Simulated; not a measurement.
Subject: the surface energy of the Mg(0001) slab, the mean of its two faces. Reaction: 9 Mg (hcp) → cell A.

Cell A: a slab of Mg (hcp, P6₃/mmc) cut along (0001), 9 atoms, hexagonal cell of 3.19 Å (8.8 Å²), symmetry P-6m2, 20.8 Å thick under 16 Å of vacuum, in-plane vectors held at the crystal's; planes from bottom to top: Mg × 9; all atoms within 0.5 Å of the crystal's sites, so no reconstruction; spin state with PBE: run without spin, k-point mesh 17×16×1.
```
CELL_PARAMETERS angstrom
      3.19498     0.00000     0.00000
      1.59749     2.76694     0.00000
      0.00000     0.00000    36.82135
ATOMIC_POSITIONS crystal
  Mg 0.00021 0.99982 0.21734
  Mg 0.66645 0.66680 0.28871
  Mg 0.00004 0.00007 0.35932
  Mg 0.66665 0.66659 0.42970
  Mg 0.99998 0.00010 0.50000
  Mg 0.66665 0.66659 0.57030
  Mg 0.00004 0.00007 0.64068
  Mg 0.66645 0.66680 0.71129
  Mg 0.00021 0.99982 0.78266
```

Reference: Mg (hcp, P6₃/mmc), 2 atoms in the cell, a perfect crystal on lattice vectors that match the other cells', k-point mesh 17×16×9 on the run's own vectors.

Plane-wave PAW calculations with the program, its PAW set soft_1, cutoff 420 eV. The structures are at rest with PBE, within the held lattices; other levels are single points on them. Neutral cells; Fermi-Dirac smearing of at most 0.10 eV in the solids, energies taken to zero width. The lattices are those relaxed with PBE, so at other levels the solids can be strained, which adds to the spread. A dispersion term (D3(BJ), or D4 for r2SCAN) was computed beside these levels and is taken off wherever the name lacks it. No zero-point or thermal terms. The structures are the rest points that the relaxations reached, not proven lowest. Values are for these cell sizes.

Problem. What value does PBE give?

Solution. 0.54 J/m², for 9 Mg (hcp) → cell A.

Problem. What do the other levels give, and how wide is the spread?

Solution. 
```
Functional  value (J/m²)  less PBE
----------  ------------  --------
PBE+D3(BJ)          0.77      0.23
```

The levels span 0.23 J/m², from PBE (0.54) to PBE+D3(BJ) (0.77).
